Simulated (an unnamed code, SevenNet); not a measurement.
# Lattice constant a of SiO2 (low cristobalite, P4₁2₁2, No. 92) at several levels of theory

No measured value is used here.

```csv
level (code),value (Å)
SevenNet-0,5.091
LDA (unnamed code),4.944
BLYP (unnamed code),5.160
PBE (unnamed code),5.085
PBEsol (unnamed code),5.031
revPBE (unnamed code),5.139
PBE-D3(BJ) (unnamed code),4.943
r²SCAN-D4 (unnamed code),4.920
r²SCAN+rVV10 (unnamed code),4.898
HSE06 (unnamed code),5.064
```

BLYP, revPBE: the cell's volume (not a itself) is over a tenth larger than that of the published cell. The relaxed structure is still low cristobalite, so this is the level's own overestimate. Cutoffs and k meshes differ between the levels. The unnamed code's density-functional and Hartree–Fock values are scalar-relativistic unless marked +SOC, with PAW data made under PBE.

Machine-learned potentials (SevenNet-0) are trained on DFT data: a solid inside that data is no test of them.

The unnamed code is a first-principles code.
